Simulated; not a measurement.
Take GaCuSe2 in the chalcopyrite structure (space group I-42d, No. 122; a = 5.672 Å, c = 11.263 Å) as the base.

(Cell as relaxed with PBE.)

Levels (PAW, earlier PAW set): PBE (420 eV, without spin-orbit coupling); r2SCAN (500 eV, without spin-orbit coupling).

Each level relaxes its own structure.

| base | PBE | r2SCAN |
|---|---|---|
| volume per atom | 22.65 Å³ | 21.81 Å³ |
| lattice parameter a | 567.2 pm | 560.8 pm |
| band gap | zero | 0.57 eV |

It is then changed as follows: cell and atoms relaxed at a pressure of 18 GPa.

```tsv
quantity	PBE	r2SCAN
band gap	0.85 eV	1.45 eV
valence-band top at Γ (three highest levels, from the VBM)	0.00, -0.10, -0.10 eV	0.00, -0.11, -0.11 eV
c/a ratio	1.980	1.979
lattice parameter a	533.1 pm	529.6 pm
```

PBE's band gap lies 0.605 eV below r2SCAN's; PBE's lattice parameter a lies 3.5 pm above r2SCAN's (0.7 %). Neither level is exact; r2SCAN is the comparison here, not a measurement.

Load acts through the strain it causes; cell and atoms are relaxed under it. Stability against distortions was not tested. Competing high-pressure phases were not computed. All final runs are without spin polarisation. A zero or small gap of GaCuSe2 can be the functional's error rather than a property of the material.
